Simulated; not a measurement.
Subject: the formation energy of Li3HS (anti-perovskite, Pm-3m) from the elements. Reaction: S (Fddd) + 3 Li (bcc) + 1/2 H2 (gas) → Li3HS (anti-perovskite). Negative: the products are lower in energy. The value is per atom of the solid.

Li3HS (anti-perovskite, Pm-3m), 5 atoms in the cell; this is a structure built by hand that this text hasn't matched to a measured one, k-point mesh 8×8×8 on the run's own vectors.
```xyz
5
Lattice="3.6903 0.0000 0.0000 0.0000 3.6903 0.0000 0.0000 0.0000 3.6903" Properties=species:S:1:pos:R:3 pbc="T T T"
S      1.8451     1.8451     1.8451
H      0.0000     0.0000     0.0000
Li     1.8451     0.0000     0.0000
Li     0.0000     1.8451     0.0000
Li     0.0000     0.0000     1.8451
```

S (Fddd), 32 atoms in the cell, k-point mesh 4×4×4 on the run's own vectors. Conventional cell: a = 10.321 Å, b = 12.692 Å, c = 24.375 Å, α = 90.00°, β = 90.00°, γ = 90.00°.

Li (bcc, Im-3m), 1 atom in the cell, k-point mesh 24×24×24 on the run's own vectors. Conventional cell: a = 3.322 Å, b = 3.322 Å, c = 3.322 Å, α = 90.00°, β = 90.00°, γ = 90.00°.

An isolated H2 molecule (singlet) in a box of 11 × 11 × 13 Å.

All numbers come from an electronic-structure code, plane waves with PAW, the program's default PAW set, cutoff 500 eV. The structures are at rest with PBE+D3(BJ); other levels are single points on them. Neutral cells; Fermi-Dirac smearing of at most 0.10 eV in the solids, energies taken to zero width. The lattices are those relaxed with PBE+D3(BJ), so at other levels the solids can be strained. Larger cells are relaxed from a start prepared with the learned potential CHGNet, on a coarser mesh till forces fall under 0.03 eV/Å, which some starts already meet. A dispersion term (D3(BJ), or D4 for r2SCAN) was computed beside these levels and is taken off wherever the name lacks it. Static lattices, no vibrational contributions. Cells are local rest points, mostly with their start's symmetry.

Q: Estimate the value that r2SCAN returns for this input.

A: -1.04 eV/atom, for S (Fddd) + 3 Li (bcc) + 1/2 H2 (gas) → Li3HS (anti-perovskite).
